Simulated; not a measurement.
CdTe (zinc blende), crystal, 64 atoms, at several temperatures near zero pressure, 3.3 to 3.6 ps sampled at each; residual pressures blur the volumes. Method: PBE, large-core Te (plane waves, PAW). Each row is a separate MD run. k-points: Γ only; no spin polarisation or spin-orbit coupling. On one frame of each DFT run, denser k-meshes moved the pressure by -0.24 to -0.15 GPa and the forces by up to 0.03 eV/Å rms. Nuclei are classical. Block errors of the runs reach ±20 K and ±0.06 GPa; they miss slow fluctuations and the cell's size. Runs that failed, or whose walks weren't shown free of jumps between electronic states, aren't listed. In preparation the cell's shape was held. Volumes are brought to zero pressure with the measured room-temperature bulk modulus (too stiff for the hot rows), 43.7 GPa (as listed in Elmahjoubi, A., Shoker, M. B., Pages, O. et al., arXiv (Cornell University) (2023), arXiv:2303.01780).

```csv
T (K),P (GPa),V at zero pressure (Å³/atom),first peak of g(Cd-Te) (Å),its height
301,-0.11,36.69,2.87,11.8
655,0.06,37.09,2.86,7.9
961,0.11,37.53,2.85,6.4
1230,-0.24,?,2.84,?
```

Fit V, 1/h² linearly in T on the other rows and predict the withheld entries (an extrapolation); show the fit.


- Volume per atom (Å³), at zero pressure: a least-squares line through the 3 other rows gives V = 36.29 + 0.00127 × T, so 37.85 at T = 1230. The run gave 38.72, 0.87 above the line (43 % of the span of this column). The slope means a mean volume expansion coefficient of about 3.4 × 10⁻⁵ per K. The pressure corrections span 0.30 Å³, against a rise of 2.03 Å³ over the table.
- Height h of the first peak: a least-squares line through the 3 other rows gives 1/h² = -0.0007921 + 2.61e-5 × T, so 5.7 at T = 1230. The run gave 5.3, 0.4 below the line (5 % of the span of this column). The peak's width squared grows about as T for classical harmonic bonds, and its height falls as one over the width; the bins of 0.04 Å flatten the sharpest peaks a little.
